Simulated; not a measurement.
Terminations of the (111) surface of fcc Cu, measured from the surface 'clean 1x1'. Atoms come from or go to: Al: fcc Al, Au: fcc Au, Cu: fcc Cu, Ge: germanium, In: tetragonal indium, Ir: fcc Ir, Ni: fcc Ni, ferromagnetic, Se: trigonal Se, Si: silicon, Ti: hcp Ti, Zn: hcp Zn. ΔE is the energy of forming the row's surface from that one (negative: more stable at these reservoirs); the vacuum level's shift is aligned on the shared bottom. No zero-point or thermal terms. These are constructed structures in small cells; real faces may alloy, dewet or reconstruct in larger ones, and not all known structures of the face are among them. Slabs of about 11 Å, Fermi-Dirac smearing of 0.1 eV. Bottom of the slabs: a bare face, its two planes held. Relaxed from the named starts with such symmetry as they have, on meshes of like density; energies extrapolated to zero smearing; spin only where a row says so; no spin-orbit coupling, no U. Brackets mark spin-polarised runs, whose order is one that fits the cell. A dash marks a value that is undefined for that row (no clear gap, or no work function of a gapped slab) or was not read reliably on its mesh.

These are PBE (plane waves to 420 eV, PAW) values and carry that method's errors.

| surface | atoms added per 1x1 | ΔE per 1x1 (eV) | shift of the vacuum level (eV) | work function (eV) |
|---|---|---|---|---|
| a layer of Au in place of the third plane | +1 Au, -1 Cu | [?] | 0.06 | 4.87 |
| (√3x√3)R30° surface alloy, Zn on one Cu site of the top plane | -0.333 Cu, +0.333 Zn | -0.19 | -0.07 | 4.72 |
| a pseudomorphic layer of In in the host's stacking | +1 In | 1.47 | -1.55 | 3.24 |
| a layer of Ge in place of the second plane | -1 Cu, +1 Ge | 0.76 | 0.12 | 4.90 |
| a layer of Ir in place of the second plane | -1 Cu, +1 Ir | 0.44 | 0.52 | 5.30 |
| a pseudomorphic layer of Al in the other hollow | +1 Al | -0.19 | -0.83 | 3.96 |
| (√3x√3)R30° surface alloy, Si on one Cu site of the top plane | -0.333 Cu, +0.333 Si | -0.26 | -0.05 | 4.73 |
| a layer of Ge in place of the third plane | -1 Cu, +1 Ge | 0.83 | 0.05 | 4.89 |
| a layer of Zn in place of the third plane | -1 Cu, +1 Zn | -0.07 | 0.04 | 4.85 |
| a pseudomorphic layer of Ni in the other hollow [spin, 0.4 μB a cell] | +1 Ni | 0.26 | 0.30 | 5.08 |
| a layer of Ti in place of the second plane | -1 Cu, +1 Ti | [?] | -0.41 | 4.37 |
| (√3x√3)R30° layer of Se, one a cell, on the site that continues the host's stacking | +0.333 Se | -0.43 | 0.58 | 5.37 |

Problem. Fill in the missing entries.

Solution. 
- a layer of Au in place of the third plane, ΔE per 1x1 (eV): 0.68
- a layer of Ti in place of the second plane, ΔE per 1x1 (eV): 0.24
